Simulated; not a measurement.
The starting structures come from a database of crystals and need not be the phases stable at ambient conditions.

 Where the default PAW files enter, the runs use the earlier of the program's two default sets.

## Evanescent states of Ge3N4 (P6_3/m, not sure to be the ambient phase, 14 atoms a cell, 12.4 Å³ an atom) along the normal of (110)

Level of theory: PBEsol (plane waves, PAW).

No gap correction and no spin-orbit coupling.

Energies count from the valence-band top; κ is the least over a 10×4 mesh across the current.

```
E (eV)  κ (1/Å)  where
------  -------  -----
0.06      0.174  off Γ
0.17      0.202      Γ
0.28      0.207      Γ
0.39      0.210      Γ
0.49          ?      Γ
0.60          ?      Γ
0.71          ?      Γ
0.82          ?      Γ
0.94      0.210      Γ
1.04      0.207      Γ
1.16      0.202      Γ
1.26          ?      Γ
1.38          ?      Γ
1.49          ?      Γ
1.59          ?      Γ
1.71      0.152      Γ
1.81      0.134      Γ
1.93      0.109      Γ
2.04      0.073      Γ
```

Problem. Complete the blanks.

Solution. 
- 0.49, κ (1/Å): 0.212
- 0.60, κ (1/Å): 0.214
- 0.71, κ (1/Å): 0.214
- 0.82, κ (1/Å): 0.212
- 1.26, κ (1/Å): 0.196
- 1.38, κ (1/Å): 0.188
- 1.49, κ (1/Å): 0.179
- 1.59, κ (1/Å): 0.167
